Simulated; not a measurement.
A geometry from early in the relaxation of the (10-12) surface of hcp Os in its 1x1 cell, outermost plane spacing 0.54 Å in the ideal cut (one of several cuts of this face).

```yaml
crystal:
  lattice:
    - [2.75423, 0.00000, 0.00000]
    - [0.00000, 6.45363, 0.00000]
    - [0.00000, 0.00000, 26.50000]
  atoms:
    - { symbol: Os, position: [0.50000, 0.02654, 0.31531] }
    - { symbol: Os, position: [0.50000, 0.41984, 0.33499] }
    - { symbol: Os, position: [0.00000, 0.75774, 0.36473] }
    - { symbol: Os, position: [0.00000, 0.16126, 0.38734] }
    - { symbol: Os, position: [0.50000, 0.47631, 0.42815] }
    - { symbol: Os, position: [0.50000, 0.88470, 0.44893] }
    - { symbol: Os, position: [0.00000, 0.20144, 0.48958] }
    - { symbol: Os, position: [0.00000, 0.61294, 0.51042] }
    - { symbol: Os, position: [0.50000, 0.92968, 0.55107] }
    - { symbol: Os, position: [0.50000, 0.33807, 0.57185] }
    - { symbol: Os, position: [0.00000, 0.65312, 0.61266] }
    - { symbol: Os, position: [0.00000, 0.05664, 0.63527] }
    - { symbol: Os, position: [0.50000, 0.39454, 0.66501] }
    - { symbol: Os, position: [0.50000, 0.78785, 0.68469] }
```

Slab: 14 atoms, 10.2 Å thick at the start (thin: gaps and levels are the slab's own); k 14x6x1, smearing 0.1 eV, dipole-corrected; one frame; held to the start's symmetry, so lower structures may exist; no spin, no spin-orbit, no U.

Q: Which of the free atoms feel forces over three tenths of the largest in PBE run with an electronic-structure code, and what are they?

A: 

| atom | Fx (eV/Å) | Fy | Fz |
|---|---|---|---|
| Os2 | 0.00 | 1.58 | -1.59 |
| Os13 | 0.00 | -1.58 | 1.58 |
| Os1 | 0.00 | -0.48 | -2.11 |
| Os14 | 0.00 | 0.48 | 2.11 |
| Os4 | 0.00 | -0.30 | 2.11 |
| Os11 | 0.00 | 0.30 | -2.11 |
| Os5 | 0.00 | 0.26 | 1.51 |
| Os10 | 0.00 | -0.26 | -1.51 |
| Os3 | 0.00 | -0.82 | 0.66 |
| Os12 | 0.00 | 0.82 | -0.66 |
